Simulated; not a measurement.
Base system: BN in the h-BN type structure (space group P6_3/mmc, No. 194; a = 2.506 Å, c = 6.614 Å; layered, stacked along the Cartesian z axis). Axes: x lies along a and z along c of the hexagonal cell.

Structures relaxed with PBE-D3(BJ)/PAW, without spin-orbit coupling.

Base:

Simulated powder pattern, Cu Kα1, λ = 1.54056 Å (kinematic, ideal powder, no thermal factors, no anomalous dispersion; the 14 strongest lines at most, above 2 %, up to 2θ = 90°):

```
2θ (°)  I/Imax (%)    hkl
------  ----------  -----
26.94          100  (002)
41.57           16  (100)
43.86          5.3  (101)
50.24           16  (102)
55.53          7.2  (004)
71.69          4.2  (104)
75.85          7.0  (110)
82.19           11  (112)
```

After one change:

Simulated powder pattern, Cu Kα1, λ = 1.54056 Å (kinematic, ideal powder, no thermal factors, no anomalous dispersion; the 14 strongest lines at most, above 2 %, up to 2θ = 90°):

```tsv
2θ (°)	I/Imax (%)
26.91	100
41.08	17
43.39	5.5
49.80	16
55.46	7.2
71.30	4.2
74.86	7.2
81.20	11
```

### Question
Which change produced these results?
(A) biaxial strain +1.13 %, plane normal [001], relaxed out of plane
(B) strain tensor (xx, yy, zz, yz, xz, xy) = (−2.61, −0.39, −0.27, −0.61, +0.13, −0.02) %
(C) tensor shear ε_xy = +3.00 %
(D) strain tensor (xx, yy, zz, yz, xz, xy) = (+0.88, −0.76, +1.24, −0.90, +1.73, +0.53) %

### Answer
A, biaxial strain +1.13 %, plane normal [001], relaxed out of plane. Its volume per atom is 9.21 Å³ against 9.00 Å³, and its space group is P6_3/mmc (No. 194).

No phonon test of stability was made.
